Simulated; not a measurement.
Abridged output:

```
Relaxation: its limit of steps is 50 (relax.max_steps)
Pseudopotential: Cs, paw, valence charge 9
Pseudopotential: Pb, paw, valence charge 14
Pseudopotential: Cl, paw, valence charge 7
Crystal: 5 atoms, lattice volume = 183.182 Å³
Basis set: ecut = 420 eV, 3621 PW (Γ), exchange–correlation on 80×80×80 points (8 copies of the dense FFT grid, shifted against one another)
Bands: 27, of which v1, the nominal top of the filled ones, is band 22 counted from 1 (21 counted from 0)
Symmetry: 2 space group operations
k-points: 112 of 216
Functional: x = pbe(κ = 0.804, μ = 0.2195149727645171), c = pbe(β = 0.06672455060314922)
SCF iter   1: F=—  HF=-20823.327389 eV  |F-HF|=—  |Δ(HF+E_count)|=         —  Δρ=4.94e-4  dr2=3.07e-4  ethr=1.77e-3  ⟨swp⟩=7.3  Hψ=15588  notcnv=0
SCF iter   2: F=—  HF=-20823.326550 eV  |F-HF|=—  |Δ(HF+E_count)|=   8.39e-4  Δρ=1.98e-4  dr2=4.92e-5  ethr=6.98e-7  ⟨swp⟩=3.0  Hψ=7227  notcnv=0  defer=11
SCF 1 converged in 7 iterations: F = -20823.326627 eV  dr2 = 2.55e-10
relax step   1: F+E_penalty+E_count = -20823.32662675 eV  Δ(F+E_penalty+E_count) = +0.000e0 eV  max|allowed force component| = 0.000e0 eV/Å  Δτ_max = 0.0000 Å  (7 SCF iters, accepted)
SCF converged after 7 iterations
Free energy (F): -20823.326627 eV
Internal energy: -20823.326627 eV  (E = F + TS)
E sigma→0 (E₀):  -20823.326627 eV
Fermi energy:    4.538374 eV
--- Forces (eV/Å), atoms counted from 1 ---
  atom   1  Cs     0.00000000     0.00000000     0.00000000
  atom   2  Pb     0.00000000     0.00000000     0.00000000
  atom   3  Cl     0.00000000     0.00000000     0.00000000
  atom   4  Cl     0.00000000     0.00000000     0.00000000
  atom   5  Cl     0.00000000     0.00000000     0.00000000
--- Stress (GPa, compression-positive) ---
        0.686743       0.021857       0.101384
        0.021857       0.430956      -0.034921
        0.101384      -0.034921       0.969194
  P = ⅓ Tr σ = 0.6956 GPa (6.956 kbar)
--- Relaxed structure (1 steps of the walk, 1 accepted, 0 SCFs on fresh bases) ---
  atoms:
    - { symbol: Cs, position: [0.0, 0.0, 0.0] }
    - { symbol: Pb, position: [0.5, 0.5000000000000001, 0.5] }
    - { symbol: Cl, position: [0.0, 0.5, 0.5] }
    - { symbol: Cl, position: [0.5, 0.5, -8.673617379884035e-19] }
    - { symbol: Cl, position: [0.49999999999999994, 2.168404344971009e-19, 0.49999999999999994] }
```

### Question
What was computed, and what are the main results?

### Answer
CsPbCl3, 5 atoms in the cell, with PBE (PAW; 420 eV plane waves; no spin-orbit coupling). The last SCF converged to F = -20823.326627 eV, or -4164.6653 eV per atom, at a pressure of 0.70 GPa. The total energy compares only with runs of the same code, potentials and settings.

Spin-orbit coupling, missing from the scalar runs, can matter with Pb. The cells carry an imposed strain or load. Stability against distortions was not tested. The cell was made from CsPbCl$_{3}$ in the cubic perovskite structure (space group Pm-3m, No. 221) by this change: strain tensor (xx, yy, zz, yz, xz, xy) = (−0.97, −0.41, −1.55, +0.35, −1.01, −0.22) %. Many cubic perovskites are stable only at high temperature; tilts and polar distortions were not tested. This is not the structure that CsPbCl3 has at room temperature and ambient pressure.

Keys are those of the program.
